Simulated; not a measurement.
Sc-slab (1×1) on MoS2 (1×1), started at parallel, no shift (MoS2 trigonal-prismatic (1H); facing atoms over hollows or bridges; layers strained to one cell); the local minimum reached from a spacing of 2.9 Å, and another start can end elsewhere

Method: PBE+D3(BJ) (plane waves to 420 eV, PAW). Spin–orbit coupling is left out; the runs are not spin-polarised. Its k-point mesh 15×15×1, Fermi–Dirac width 0.05 eV. A dipole correction is on.

```
Item                                                                                                                                                                       Value
----------------------------------------------------------------------------------  --------------------------------------------------------------------------------------------
gap between facing atomic planes                                                                                                                                          1.78 Å
step of the vacuum level across the stack (top less bottom)                                                                                                             -0.95 eV
in-plane strain of Sc-slab against the same thin slab relaxed alone                                                                                                       -2.6 %
interaction energy of the frozen layers                                                                                                                            -203.5 meV/Å²
interaction energy without the D3 term at this geometry                                                                                                            -136.9 meV/Å²
work functions of the lower and upper faces                                                                                                                     4.66 and 3.71 eV
estimate of the barrier from a rigid shift of the sheet's edges                     withheld, since binding this strong or this close can mix the sheet's bands with the metal's
work function of the free Sc-slab face                                                                                                                                   3.78 eV
electron barrier by the Schottky–Mott rule, from the layers frozen as in the stack                                                                                      -0.37 eV
```

```yaml
crystal:
  lattice:
    - [3.15398, 0.00000, 0.00000]
    - [-1.57699, 2.73143, 0.00000]
    - [0.00000, 0.00000, 31.67000]
  atoms:
    - { symbol: S, position: [0.66667, 0.33333, 0.29968] }
    - { symbol: Mo, position: [0.33333, 0.66667, 0.34861] }
    - { symbol: S, position: [0.66667, 0.33333, 0.40185] }
    - { symbol: Sc, position: [0.33333, 0.66667, 0.45816] }
    - { symbol: Sc, position: [0.66667, 0.33333, 0.54219] }
    - { symbol: Sc, position: [0.33333, 0.66667, 0.62441] }
    - { symbol: Sc, position: [0.66667, 0.33333, 0.70558] }
```
